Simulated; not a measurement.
Worked calculations on one periodic cell of amorphous Al$_{48}$O$_{36}$N$_{24}$: Al48O36N24, 108 atoms, volume 1208.6 Å³, made by a melt-quench on the CHGNet potential and relaxed with DFT. O and N atoms were pushed apart under 1.9 Å during the dynamics, to hinder bonds among them. It is a model cell: composition and starting density were chosen by hand, and all elements were melted together. Cycles of charging were run to anneal it. Computed with PBE, scalar-relativistic without spin-orbit coupling (plane waves to 420 eV, PAW). Sampling: a 2×2×2 Γ-centred mesh; Fermi-Dirac width 0.02 eV; no spin polarisation. Its volume was relaxed, its shape was free, and it stands at a mean pressure of 0.1 GPa with stress components up to 0.1 GPa; the relaxation ran on the zone centre alone. Its density went from a set 3.16 to 3.03 g/cm³. The cell is small and was quenched far faster than a real film, so it is one sample of the glass.

Task: Count formal charges (Al +3, O -2, N -3). What does the count lead one to expect at the Fermi level, and what does the calculation give?

Result: 48 × (+3) + 36 × (-2) + 24 × (-3) = 0. The charges balance, so the anion-derived valence states can be full and a gap can open. On this mesh the highest filled and lowest empty level lie 2.25 eV apart, the PBE gap of this cell, with a localised state at one edge or both.

Four energies for a hole at PBE on the zone centre alone (charged cells in a uniform background, spin-polarised): neutral at the neutral geometry -55572.496 eV; charged at the neutral geometry -55578.723 eV; charged and relaxed -55579.036 eV; neutral at the charged geometry -55571.883 eV.

Task: Find the two relaxation energies and their sum, the reorganisation energy.

Result: On charging: -55578.723 − (-55579.036) = 0.313 eV. On discharging: -55571.883 − (-55572.496) = 0.613 eV. The sum is 0.926 eV. The carrier's level spreads over 2 of the 108 atoms' worth, so it counts as localised, most on one N atom with neighbours Al 1.82 Å, Al 1.82 Å, Al 1.87 Å (neutral geometry). The values are uncorrected: the image energy of a point charge in this cell, 2.84 × 14.40 / (2 × 10.7) = 1.9 eV before screening, is screened by electrons alone at the fixed geometry and by ions too after relaxing, and the carrier can be spread before it relaxes, so each term can be off by up to that value times 1/ε∞, some tenths of an eV. PBE's self-interaction favours spread-out carriers, so a hybrid can localise more.
